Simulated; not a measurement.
# Unnamed-code run on Fe5Co3 (Im-3m, 8 atoms in the cell): self-consistent single point

Computed with PBEsol, PAW files made with PBE (plane waves; the unnamed code).

Input:

Unnamed-code input:
```yaml
crystal:
  lattice:
    - [-2.77091000, 2.77091000, 2.77091000]
    - [2.77091000, -2.77091000, 2.77091000]
    - [2.77091000, 2.77091000, -2.77091000]
  atoms:
    - { symbol: Fe, position: [0.00000000, 0.00000000, 0.00000000], spin: 4.0 }
    - { symbol: Fe, position: [0.00000000, 0.00000000, 0.50000000], spin: 4.0 }
    - { symbol: Fe, position: [0.00000000, 0.50000000, 0.00000000], spin: 4.0 }
    - { symbol: Fe, position: [0.50000000, 0.50000000, 0.50000000], spin: 4.0 }
    - { symbol: Fe, position: [0.50000000, 0.00000000, 0.00000000], spin: 4.0 }
    - { symbol: Co, position: [0.00000000, 0.50000000, 0.50000000], spin: 3.0 }
    - { symbol: Co, position: [0.50000000, 0.00000000, 0.50000000], spin: 3.0 }
    - { symbol: Co, position: [0.50000000, 0.50000000, 0.00000000], spin: 3.0 }
kpoints:
  mp_grid: { grid: [4, 4, 4] }
hamiltonian:
  xc: pbesol
  pseudopotentials: { paw: { folder: ./paw }, kind: paw }
magnetization:
  spin_polarized: true
scf:
  occupations: { method: fermi_dirac, width: 0.1 }
output:
  forces: true
  eigenvalues: true
  stress: true
```

Output, abridged:

```
WARN basis.ecutwfc = 420 eV, the default
WARN dft: RAYON_NUM_THREADS=1 ignored (pool sized by the plan → 1); use --threads N
Pseudopotentials: kind: paw
Pseudopotential: Fe, paw, valence charge 16
Pseudopotential: Co, paw, valence charge 17
Crystal: 8 atoms, lattice volume = 85.100 Å³
Basis set: ecut = 420 eV, 1601 PW (Γ), exchange–correlation on 72×72×72 points (8 copies of the dense FFT grid, shifted against one another)
Bands: 96, of which v1, the nominal top of the filled ones, is band 66 counted from 1 (65 counted from 0)
Symmetry: 48 space group operations
Space group: Im-3m (ITA 229), of the structure as read, at distance tolerance 4.4e-5 Å
Magnetic group: BNS 229.140 (UNI 1642), of the structure as read, at distance tolerance 4.4e-5 Å
k-points: 8 of 64
PAW frozen core: Fe, regenerated for the run's functional, and the local potential with it
PAW frozen core: Co, regenerated for the run's functional, and the local potential with it
Initial density: superposition of atomic densities (chi_scale 0.1, normalization cell)
Starting moments: Σ|m| = 29 μB on 8 of 8 sites
Initial wavefunctions: pseudopotential atomic-orbital guess
Eigensolver: davidson
Functional: x = pbesol(κ = 0.804, μ = 0.12345679012345678), c = pbesol(β = 0.046)
SCF iter   1: F=—  HF=-37524.669459 eV  |F-HF|=—  |Δ(HF+E_count)|=         —  Δρ=1.92e-1 (↑1.92e-1 ↓8.09e-2)  dr2=1.19e1  dr2_m=1.29e1  M=18.303 μB ∫|m|=18.555 μB  β_m=0.30  ethr=3.10e-3  ⟨swp⟩=6.5  Hψ=5633  notcnv=0  defer=9
Mixer restart at iter 1: flushing history
all-band conjugate gradients solve this SCF's bands
preconditioner: auto → Kerker (q_TF=auto, 2.932 Å⁻¹)
spin=Collinear: Kerker preconditioning applied to the charge; magnetization (m = ρ↑ − ρ↓) channel mixes plain (no charge-response kernel on spin).
SCF iter   2: F=—  HF=-37519.074934 eV  |F-HF|=—  |Δ(HF+E_count)|=    5.59e0  Δρ=9.06e-2 (↑9.06e-2 ↓6.96e-2)  dr2=1.24e0  dr2_m=4.70e0  M=18.760 μB ∫|m|=19.122 μB  β_m=0.44  ethr=3.10e-3  ⟨swp⟩=3.0  Hψ=2751  notcnv=0  defer=181
SCF iter   3: F=—  HF=-37521.778640 eV  |F-HF|=—  |Δ(HF+E_count)|=    2.70e0  Δρ=3.30e-2 (↑2.92e-2 ↓3.30e-2)  dr2=4.66e-2  dr2_m=7.31e-1  M=18.608 μB ∫|m|=19.124 μB  β_m=0.56  ethr=9.45e-4  ⟨swp⟩=2.9  Hψ=2596  notcnv=0  defer=181
SCF iter   4: F=—  HF=-37523.383333 eV  |F-HF|=—  |Δ(HF+E_count)|=    1.60e0  Δρ=2.01e-2 (↑8.58e-3 ↓2.01e-2)  dr2=4.30e-1  dr2_m=3.87e-2  M=18.270 μB ∫|m|=18.898 μB  β_m=0.68  ethr=3.55e-5  ⟨swp⟩=2.9  Hψ=3392  notcnv=0  defer=189
SCF iter   5: F=—  HF=-37523.512202 eV  |F-HF|=—  |Δ(HF+E_count)|=   1.29e-1  Δρ=8.85e-3 (↑8.85e-3 ↓7.57e-3)  dr2=1.69e-1  dr2_m=1.50e-3  M=18.140 μB ∫|m|=18.829 μB  β_m=0.72  ethr=3.55e-5  ⟨swp⟩=2.5  Hψ=3073  notcnv=0  defer=189
SCF iter   6: F=—  HF=-37523.464252 eV  |F-HF|=—  |Δ(HF+E_count)|=   4.79e-2  Δρ=6.07e-3 (↑3.49e-3 ↓6.07e-3)  dr2=3.26e-2  dr2_m=4.22e-3  M=18.009 μB ∫|m|=18.701 μB  β_m=0.86  ethr=3.55e-5  ⟨swp⟩=2.3  Hψ=2986  notcnv=0  defer=193
SCF iter   7: F=—  HF=-37523.482321 eV  |F-HF|=—  |Δ(HF+E_count)|=   1.81e-2  Δρ=1.34e-3 (↑1.04e-3 ↓1.34e-3)  dr2=2.21e-3  dr2_m=5.49e-4  M=18.090 μB ∫|m|=18.772 μB  β_m=0.78  ethr=2.49e-5  ⟨swp⟩=2.1  Hψ=2447  notcnv=0  defer=193
   [... 2 lines left out ...]
SCF iter  10: F=—  HF=-37523.482036 eV  |F-HF|=—  |Δ(HF+E_count)|=   2.86e-5  Δρ=3.03e-4 (↑9.29e-5 ↓3.03e-4)  dr2=1.01e-4  dr2_m=1.07e-5  M=18.076 μB ∫|m|=18.757 μB  β_m=0.91  ethr=3.72e-7  ⟨swp⟩=2.0  Hψ=1815  notcnv=0  defer=193
SCF iter  11: F=—  HF=-37523.482051 eV  |F-HF|=—  |Δ(HF+E_count)|=   1.48e-5  Δρ=9.95e-5 (↑9.95e-5 ↓8.29e-5)  dr2=1.66e-5  dr2_m=3.89e-7  M=18.077 μB ∫|m|=18.757 μB  β_m=0.96  ethr=7.71e-8  ⟨swp⟩=1.9  Hψ=1979  notcnv=0  defer=193
SCF iter  12: F=—  HF=-37523.482048 eV  |F-HF|=—  |Δ(HF+E_count)|=   2.48e-6  Δρ=4.59e-5 (↑1.58e-5 ↓4.59e-5)  dr2=1.77e-6  dr2_m=4.12e-7  M=18.078 μB ∫|m|=18.758 μB  β_m=0.94  ethr=1.26e-8  ⟨swp⟩=2.2  Hψ=2291  notcnv=0  defer=193
SCF iter  13: F=—  HF=-37523.482049 eV  |F-HF|=—  |Δ(HF+E_count)|=   4.58e-7  Δρ=2.54e-5 (↑1.17e-5 ↓2.54e-5)  dr2=8.25e-7  dr2_m=6.21e-8  M=18.077 μB ∫|m|=18.758 μB  β_m=0.81  ethr=1.35e-9  ⟨swp⟩=2.1  Hψ=1908  notcnv=0  defer=193
SCF iter  14: F=—  HF=-37523.482049 eV  |F-HF|=—  |Δ(HF+E_count)|=   3.23e-8  Δρ=2.66e-6 (↑9.29e-7 ↓2.66e-6)  dr2=7.29e-9  dr2_m=1.04e-9  M=18.077 μB ∫|m|=18.758 μB  β_m=0.90  ethr=6.30e-10  ⟨swp⟩=2.4  Hψ=2159  notcnv=0  defer=193
SCF iter  15: F=-37523.482049 eV  HF=-37523.482049 eV  |F-HF|=2.88e-8  |Δ(HF+E_count)|=   3.59e-9  Δρ=5.17e-6 (↑1.18e-6 ↓5.17e-6)  dr2=3.10e-8  dr2_m=3.20e-9  M=18.077 μB ∫|m|=18.758 μB  ethr=5.56e-12  ⟨swp⟩=8.8  Hψ=7982  notcnv=0
SCF 1 converged in 15 iterations: F = -37523.482049 eV  dr2 = 3.10e-8
SCF converged after 15 iterations
Magnetization: 18.0773 μB (74.5386 up, 56.4614 down)
Absolute magnetization: 18.7638 μB (∫|ρ↑−ρ↓|, with the PAW one-centre terms)
Spin contamination: 0.2378 ħ² per cell (⟨S²⟩ above its minimum at these occupations)
Per-site moments (μB) at R_I (Å): [(2.367041798012999, 0.9898673612851399), (2.6172636810133, 0.9898673612851396), (2.617263681013301, 0.9898673612851396), (2.6172636810133003, 0.9898673612851399), (2.6172636810132985, 0.9898673612851396), [...]
Free energy (F): -37523.482049 eV
Harris-Foulkes:  -37523.482049 eV  (|F-HF|=2.88e-8)
Internal energy: -37523.304130 eV  (E = F + TS)
E sigma→0 (E₀):  -37523.393089 eV
Entropy (-TS):   -0.177919 eV (-22.240 meV/atom)
Fermi energy:    19.793949 eV
--- Per-component energies (eV) ---
  E_band       = -1670.843163
  E_kinetic    = 2536.691361
  E_local      = -18043.776189  (includes V_loc(G=0)·N_el)
  E_nonlocal   = 2763.954570
  E_hartree    = 7708.847775
  E_xc         = -829.687436
  E_vxc        = -1070.880710  (∫ρ·V_xc dr)
  E_paw        = -11367.568696  (= ΣΔE_a)
  E_vpaw       = -3274.520335  (= ΣTr[D̂ρ^β])
  E_aug_tail   = -0.004402  (compensation charges beyond the density's cutoff)
  E_ewald      = -20293.222381
  E_core_change = 1.461269  (= ΣΔE_core)
  E_smearing   = -0.177919  (= −TS)
  E_closure    = 0.000000  (closes the sum)
  Σ components = -37523.482049   (vs F -37523.482049, Δ=0.00e0)
--- Forces (eV/Å), atoms counted from 1 ---
  atom   1  Fe    -0.00000000     0.00000000     0.00000000
   [... zero for the other atoms too ...]
  max |Σ_I F_I| component: 2.31e-28 eV/Å
--- Stress (GPa, compression-positive) ---
        8.606448       0.000000      -0.000000
       -0.000000       8.606448      -0.000000
       -0.000000      -0.000000       8.606448
  P = ⅓ Tr σ = 8.6064 GPa (86.064 kbar)
  The stress holds the Pulay correction. Without it, at fixed plane waves, as pw.x and ABINIT print it: P = 8.3811 GPa
--- Band table (eV; the first three rows and the last of 16) ---
  k-point 0 ↑: bands = ["-76.2869", "-76.2799", "-76.2799", "-68.5279", "-68.5097", "-68.5097", "-68.5097", "-67.9862", "-39.7348", "-39.7348", "-39.7348", "-39.6771", "-39.6771", "-39.6771", "-39.6613", "-39.6613", "-39.6613", "-34.7625", [...]
  k-point 1 ↑: bands = ["-76.2859", "-76.2807", "-76.2799", "-68.5249", "-68.5120", "-68.5097", "-68.5097", "-67.9872", "-39.7328", "-39.7256", "-39.7243", "-39.6847", "-39.6829", "-39.6759", "-39.6609", "-39.6608", "-39.6606", "-34.7651", [...]
  k-point 2 ↑: bands = ["-76.2844", "-76.2822", "-76.2799", "-68.5191", "-68.5170", "-68.5098", "-68.5098", "-67.9882", "-39.7309", "-39.7052", "-39.7037", "-39.7026", "-39.7005", "-39.6747", "-39.6603", "-39.6599", "-39.6597", "-34.7679", [...]
  k-point 7 ↓: bands = ["-74.0786", "-74.0786", "-74.0716", "-65.4573", "-65.4573", "-65.4573", "-65.4408", "-65.2246", "-37.5784", "-37.5784", "-37.5784", "-37.5280", "-37.5280", "-37.5280", "-37.5188", "-37.5188", "-37.5188", "-31.7781", [...]
```

The run converged in 15 iterations.

The starting cell comes from a database of computed structures (which also holds hypothetical and non-ambient phases and stackings), without a prior relaxation at this level. The magnetic order is the one reached from the typed start; others were not searched systematically. With a pressure of about 9 GPa the cell is away from its equilibrium volume at this level. The unnamed code's pressure includes its estimate of the finite-basis (Pulay) stress.
